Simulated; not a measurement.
We consider double-hcp Pr, described by LDA (PAW).

Numerical settings: plane-wave cutoff 520 eV, 18×18×6 k mesh (along the axes of the cell as run), Fermi–Dirac smearing 0.05 eV, spin-polarised with parallel moments, scalar-relativistic PAW data made under PBE.

Cell (measured lattice):

```cif
data_Pr4
_chemical_formula_sum 'Pr4'
_space_group_name_H-M_alt 'P 1'
_space_group_IT_number 1
_cell_length_a 3.67230
_cell_length_b 3.67230
_cell_length_c 11.83280
_cell_angle_alpha 90.000
_cell_angle_beta 90.000
_cell_angle_gamma 120.000
loop_
_space_group_symop_operation_xyz
  'x, y, z'
loop_
_atom_site_label
_atom_site_type_symbol
_atom_site_fract_x
_atom_site_fract_y
_atom_site_fract_z
_atom_site_occupancy
Pr1 Pr 0.00000 0.00000 0.50000 1
Pr2 Pr 0.00000 0.00000 0.00000 1
Pr3 Pr 0.33333 0.66667 0.25000 1
Pr4 Pr 0.66667 0.33333 0.75000 1
```
Starting moments (μB, in the order of the record's atoms Pr Pr Pr Pr): 2.0 2.0 2.0 2.0.

Q: Give the computed magnetic moment per atom (the cell's total over its atoms).

A: 
- magnetic moment per atom (the cell's total over its atoms): 2.64 μB

The run finds no gap.

Note: the magnetic order was assumed, not searched for or taken from measurement; the 4f shell is treated without U or exact exchange, so its levels and filling can be wrong; cell and atoms aren't relaxed at this level (pressure -6.9 GPa).

Moments are spin moments.

Spin–orbit coupling is not included.

The computed numbers hold no vibrational or temperature effects.

It cost around 6 core-minutes (rough) of CPU time.
